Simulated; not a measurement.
Structure of molten Sn12Te12O36 (periodic cell): The frame is taken from the liquid, at a set temperature of 1700 K (mean kinetic temperature of the stretch 1646 K), run with the CHGNet potential and a short-range wall. O atoms were pushed apart under 1.9 Å during the dynamics, to hinder bonds among them. The volume is set by the preparation, not predicted. It is a model cell: composition and starting density were chosen by hand, and all elements were melted together. Levels lie close to the Fermi energy in this frame, and no moments were tried. The stretch lasted under a few ps.

```yaml
crystal:
  lattice:
    - [10.21620, 0.00000, 0.00000]
    - [0.00000, 10.21620, 0.00000]
    - [0.00000, 0.00000, 10.21620]
  atoms:
    - { symbol: Sn, position: [0.26884, 0.48254, 0.12856] }
    - { symbol: Sn, position: [0.40887, 0.47661, 0.45218] }
    - { symbol: Sn, position: [0.62850, 0.54242, 0.98576] }
    - { symbol: Sn, position: [0.98712, 0.33588, 0.27942] }
    - { symbol: Sn, position: [0.71890, 0.24993, 0.94474] }
    - { symbol: Sn, position: [0.50448, 0.99836, 0.88652] }
    - { symbol: Sn, position: [0.31584, 0.16653, 0.30443] }
    - { symbol: Sn, position: [0.07672, 0.54399, 0.60693] }
    - { symbol: Sn, position: [0.78917, 0.36535, 0.64148] }
    - { symbol: Sn, position: [0.34403, 0.86400, 0.39007] }
    - { symbol: Sn, position: [0.76040, 0.98734, 0.41577] }
    - { symbol: Sn, position: [0.18706, 0.85140, 0.75647] }
    - { symbol: Te, position: [0.05248, 0.73740, 0.36416] }
    - { symbol: Te, position: [0.07704, 0.09461, 0.06568] }
    - { symbol: Te, position: [0.47259, 0.11827, 0.61493] }
    - { symbol: Te, position: [0.71969, 0.89695, 0.16030] }
    - { symbol: Te, position: [0.26640, 0.36046, 0.86253] }
    - { symbol: Te, position: [0.66216, 0.61933, 0.30506] }
    - { symbol: Te, position: [0.57479, 0.75755, 0.60590] }
    - { symbol: Te, position: [0.06958, 0.17696, 0.56469] }
    - { symbol: Te, position: [0.86897, 0.00545, 0.77328] }
    - { symbol: Te, position: [0.31501, 0.82978, 0.10046] }
    - { symbol: Te, position: [0.62509, 0.24808, 0.29355] }
    - { symbol: Te, position: [0.93104, 0.62045, 0.89498] }
    - { symbol: O, position: [0.02879, 0.15908, 0.38028] }
    - { symbol: O, position: [0.32785, 0.57681, 0.29821] }
    - { symbol: O, position: [0.77775, 0.73057, 0.85388] }
    - { symbol: O, position: [0.44712, 0.67637, 0.49600] }
    - { symbol: O, position: [0.60434, 0.05678, 0.72321] }
    - { symbol: O, position: [0.05031, 0.54834, 0.39293] }
    - { symbol: O, position: [0.14449, 0.82016, 0.54039] }
    - { symbol: O, position: [0.25517, 0.09616, 0.48227] }
    - { symbol: O, position: [0.38404, 0.37041, 0.01302] }
    - { symbol: O, position: [0.07662, 0.66760, 0.75859] }
    - { symbol: O, position: [0.56188, 0.95203, 0.07430] }
    - { symbol: O, position: [0.87655, 0.94296, 0.95964] }
    - { symbol: O, position: [0.25405, 0.44387, 0.53611] }
    - { symbol: O, position: [0.45537, 0.90859, 0.58833] }
    - { symbol: O, position: [0.30808, 0.64650, 0.03381] }
    - { symbol: O, position: [0.53311, 0.17839, 0.94565] }
    - { symbol: O, position: [0.43478, 0.31286, 0.33254] }
    - { symbol: O, position: [0.67071, 0.36832, 0.09770] }
    - { symbol: O, position: [0.82289, 0.20515, 0.79501] }
    - { symbol: O, position: [0.11939, 0.42086, 0.97211] }
    - { symbol: O, position: [0.66585, 0.20990, 0.47299] }
    - { symbol: O, position: [0.85954, 0.79027, 0.43332] }
    - { symbol: O, position: [0.29133, 0.04589, 0.13878] }
    - { symbol: O, position: [0.20682, 0.33214, 0.23665] }
    - { symbol: O, position: [0.92295, 0.21355, 0.02440] }
    - { symbol: O, position: [0.65890, 0.40663, 0.84103] }
    - { symbol: O, position: [0.90459, 0.49302, 0.75982] }
    - { symbol: O, position: [0.64968, 0.45812, 0.42444] }
    - { symbol: O, position: [0.54884, 0.64957, 0.17704] }
    - { symbol: O, position: [0.76598, 0.08888, 0.23599] }
    - { symbol: O, position: [0.35151, 0.08413, 0.76786] }
    - { symbol: O, position: [0.99380, 0.35536, 0.53934] }
    - { symbol: O, position: [0.04497, 0.00445, 0.72815] }
    - { symbol: O, position: [0.87605, 0.12151, 0.57185] }
    - { symbol: O, position: [0.50407, 0.09707, 0.28648] }
    - { symbol: O, position: [0.51658, 0.71536, 0.78461] }
```

Level of theory: PBE, scalar-relativistic without spin-orbit coupling (plane waves to 420 eV, PAW). Sampling: the zone centre alone; Fermi-Dirac width 0.1 eV; no spin polarisation. One k-point is coarse where levels lie close to the Fermi energy, as here: forces can move by some tenths of an eV/Å on a denser mesh.

**Question.** What static pressure (without the ions' kinetic part) does the frame have on this sampling and cutoff?

**Answer.** 3.79 GPa

**Question.** Predict the force on each atom.

**Answer.** 
```csv
atom,Fx,Fy,Fz
Sn1,0.38,0.97,1.07
Sn2,2.27,1.20,-2.33
Sn3,-0.64,0.38,-0.49
Sn4,0.14,-0.08,-0.23
Sn5,-1.26,0.61,2.70
Sn6,-1.80,-0.80,0.80
Sn7,-1.59,-1.41,-1.94
Sn8,1.02,-2.45,-1.57
Sn9,-1.36,-0.43,-0.13
Sn10,-0.22,-0.46,1.19
Sn11,0.14,0.51,2.88
Sn12,0.81,0.14,-0.20
Te13,-2.17,0.91,0.82
Te14,-0.90,-0.39,-1.08
Te15,-2.08,-0.10,-0.12
Te16,-0.44,0.47,-1.47
Te17,-0.61,-0.78,0.52
Te18,4.67,0.18,3.43
Te19,0.57,-0.54,3.81
Te20,-1.49,-0.18,-1.10
Te21,-2.59,-0.52,0.94
Te22,-0.95,0.54,-1.12
Te23,-0.51,-0.29,0.34
Te24,-1.63,1.44,-0.54
O25,0.82,-0.15,-0.39
O26,-0.30,-0.41,-0.35
O27,2.37,-1.66,0.05
O28,-0.75,0.05,0.05
O29,2.31,-0.23,0.06
O30,-0.35,1.81,0.12
O31,0.38,-0.98,-1.66
O32,1.14,-0.01,-0.48
O33,0.07,0.36,-0.33
O34,-0.56,1.70,2.19
O35,1.42,-1.30,0.99
O36,0.77,1.56,-1.33
O37,-2.58,-0.93,2.84
O38,-0.51,0.33,-0.85
O39,-0.37,-0.08,-0.91
O40,1.32,0.17,0.25
O41,1.40,2.44,0.87
O42,0.49,0.63,0.06
O43,1.59,-1.39,-1.70
O44,0.97,0.74,0.13
O45,-0.37,-1.11,0.67
O46,2.69,0.03,-0.98
O47,-0.54,1.27,1.26
O48,-1.70,-1.29,0.41
O49,0.13,0.19,0.93
O50,0.18,-0.07,-1.26
O51,0.79,-0.11,-0.37
O52,-1.88,0.68,-0.84
O53,-2.80,0.20,-2.84
O54,0.54,-0.96,-0.50
O55,0.48,0.18,-1.29
O56,-0.27,0.49,0.59
O57,1.47,-0.23,0.37
O58,1.22,-0.84,0.22
O59,0.40,-0.82,0.31
O60,0.29,0.81,-2.51
```
(forces in eV/Å)
